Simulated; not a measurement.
Several settings converged on CuZn (P4mm, 2 atoms in the cell)

```yaml
crystal:
  lattice:
    - [2.94115, 0.00000, 0.00000]
    - [0.00000, 2.94115, 0.00000]
    - [0.00000, 0.00000, 2.94115]
  atoms:
    - { symbol: Zn, position: [0.50000, 0.50000, 0.51700] }
    - { symbol: Cu, position: [0.00000, 0.00000, 0.00000] }
```

Base method: PBE, PAW files (plane waves).

Base settings: basis.ecutwfc = 420 eV; kpoints.mp_grid.grid = 11 11 11; hamiltonian.xc = pbe; hamiltonian.pseudopotentials = {kind: paw} (the program's default PAW files); scf.occupations.method = gaussian; scf.occupations.width = 0.1 eV.

The count of work is k-points × plane waves × bands × iterations; it is no time. 

**The cutoff for other potential files**

Level: DFT, PBE, plane waves, harder PAW files (source: dft).

In this ladder: hamiltonian.pseudopotentials = {kind: paw, source: dft}.

The second cell is the first with its lattice scaled by 0.98.

The mesh stays at the base's, so the ladder's end is converged at best in this setting alone.

The first pressure column holds the program's estimate of the finite-basis (Pulay) stress, which hides part of the cutoff error; the other is without it.

Only quantities that move along the ladder and can be compared are tabulated.

```csv
basis.ecutwfc,free energy less the last step's (meV/atom),energy of the compressed cell less the first (meV/atom),pressure (GPa),pressure without the Pulay estimate (GPa),largest difference of a force vector from the last step's (eV/Å),count of work / last
315 eV,21036.90,99.92,21.21,-1345.27,0.650,0.10
385 eV,3682.88,39.20,4.64,-303.10,0.004,0.14
490 eV,196.93,34.04,2.79,-22.42,0.004,0.19
595 eV,3.99,32.98,2.78,1.93,0.000,0.29
700 eV,0.48,32.96,2.79,2.78,0.000,0.35
840 eV,0.27,32.97,2.79,2.79,0.000,0.46
1050 eV,0.13,32.97,2.79,2.78,0.000,0.65
1400 eV,0.00,32.96,2.79,2.78,0.000,1.0
```

Coarsest basis.ecutwfc that holds the free energy within 5 meV/atom of the last step, with all finer ones: 595 eV, at 0.29 of the last step's count of work; the step before is off by 200 meV/atom.

Coarsest basis.ecutwfc that holds the pressure within 0.5 GPa of the last step, with all finer ones: 490 eV, at 0.19 of the last step's count of work; the step before is off by 1.9 GPa.

Coarsest basis.ecutwfc that holds the forces within 0.01 eV/Å of the last step, with all finer ones: 385 eV, at 0.14 of the last step's count of work; the step before is off by 0.65 eV/Å.

The energy difference between the two cells stays within 1 meV/atom of the last step's from 595 eV on, the total only from 700 eV on: much of the error is common to both cells and cancels.

At the lowest cutoff the pressure without the Pulay estimate lies 1350 GPa under the last step's, the usual sign of Pulay stress in an incomplete plane-wave basis.

**The density cutoff**

The second cell is the first with its lattice scaled by 0.98.

The mesh stays at the base's, so the ladder's end is converged at best in this setting alone.

Only quantities that move along the ladder and can be compared are tabulated.

| basis.ecutrho_ratio | free energy less the last step's (meV/atom) | energy of the compressed cell less the first (meV/atom) | pressure (GPa) |
|---|---|---|---|
| 2 | -26.46 | 39.71 | 4.74 |
| 3 | -0.60 | 32.63 | 2.77 |
| 4 | -0.01 | 32.61 | 2.72 |
| 5 | 0.00 | 32.61 | 2.72 |
| 6 | 0.00 | 32.61 | 2.72 |
| 8 | 0.00 | 32.61 | 2.72 |
| 10 | 0.00 | 32.61 | 2.72 |
| 12 | 0.00 | 32.61 | 2.72 |
| 16 | 0.00 | 32.61 | 2.72 |

Coarsest basis.ecutrho_ratio that holds the pressure within 1 GPa of the last step, with all finer ones: 3; the step before is off by 2.0 GPa.

Coarsest basis.ecutrho_ratio that holds the energy of the compressed cell less the first within 1 meV/atom of the last step, with all finer ones: 3; the step before is off by 7.1 meV/atom.

Coarsest basis.ecutrho_ratio that holds the free energy within 0.5 meV/atom of the last step, with all finer ones: 4; the step before is off by 0.60 meV/atom.

On the base run: the starting cell has typed, rounded lattice constants, without a prior relaxation at this level. Its lattice was rescaled by up to half a per cent. One atom was moved a little off its site on purpose. Spin polarisation is off.

Keys are those of the program.
